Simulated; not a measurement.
cubic perovskite CsSnBr3, (001) cell, strained to CsPbCl3 (CsSnBr3 held in this type, which need not be the stable form; untilted and non-polar, as the cell's symmetry holds it, where a distortion can lie lower; held in plane at the lattice of CsPbCl3): strain -2.66 and -2.66 % in plane, +0.88 % along the normal after relaxing.

```yaml
crystal:
  lattice:
    - [5.73320, 0.00000, 0.00000]
    - [0.00000, 5.73320, 0.00000]
    - [0.00000, 0.00000, 5.94189]
  atoms:
    - { symbol: Cs, position: [0.00000, 0.00000, 0.00000] }
    - { symbol: Br, position: [0.50000, 0.50000, 0.00000] }
    - { symbol: Sn, position: [0.50000, 0.50000, 0.50000] }
    - { symbol: Br, position: [0.50000, 0.00000, 0.50000] }
    - { symbol: Br, position: [0.00000, 0.50000, 0.50000] }
```

Levels used, each named beside its values: PBE (plane waves to 420 eV, PAW); PBE with spin-orbit coupling (plane waves to 420 eV, PAW); HSE06 (plane waves to 420 eV, PAW). Geometries and values that name no level are of the first. Values not marked SOC have no spin–orbit coupling. Its k-point mesh 6×6×5, Fermi–Dirac width 0.01 eV. HSE06 ran on meshes of its own (4×4×4); its edges and gaps are taken over the mesh and over extra points off it, mostly where PBE has its edges.

All levels ran on one geometry.

```json
[
 {"level": "PBE", "mesh": "6×6×5", "gap (eV)": "0.23", "valence edge over the mean potential (eV)": "1.96", "conduction edge (eV)": "2.19"},
 {"level": "HSE06", "mesh": "4×4×4", "gap (eV)": "0.65", "valence edge over the mean potential (eV)": "1.71", "conduction edge (eV)": "2.36"},
 {"level": "PBE+SOC", "mesh": "6×6×5", "gap (eV)": "under 0.05", "valence edge over the mean potential (eV)": "–", "conduction edge (eV)": "–"}
]
```
